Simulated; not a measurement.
A computed series for InAs: alloy series

The parent structure is InAs in the zinc blende structure (space group F-43m, No. 216).

Space group F-43m (No. 216); a = b = c = 6.0874 Å, α = β = γ = 90.00°

```
atom  site  symmetry       x       y       z
----  ----  --------  ------  ------  ------
As      4c      -43m  0.2500  0.2500  0.2500
In      4a      -43m  0.0000  0.0000  0.0000
```
(The calculation used a cell of 2 atoms; values per cell refer to that cell.)

The other end (x = 1) is GaAs in the zinc blende structure (space group F-43m, No. 216): 22.66 Å³/atom, gap 0.42 eV.

Ga replaces a fraction x of In; each row is one arrangement (x, atoms in the cell, starting space group or random), fully relaxed.

Calculations: unnamed code, PBEsol, PAW, cutoff 420 eV, spin-orbit coupling left out, earlier PAW set.

Candidates:
(a) x(Ga) = 0.75, 8 atoms, Amm2
(b) x(Ga) = 0.25, 8 atoms, R3m
(c) x(Ga) = 0.5, 4 atoms, P-4m2

Base values:

| Property | Result |
|---|---|
| Volume per atom | 28.20 Å³ |

Q: Order them by volume per atom, highest first.

A: (b) x(Ga) = 0.25, 8 atoms, R3m (26.82 Å³), (c) x(Ga) = 0.5, 4 atoms, P-4m2 (25.34 Å³), (a) x(Ga) = 0.75, 8 atoms, Amm2 (24.03 Å³)

Each cell is one ordered arrangement of few atoms, which overstates ordering effects compared with a random alloy. Whether these cells are dynamically stable was not tested. All final runs are without spin polarisation.
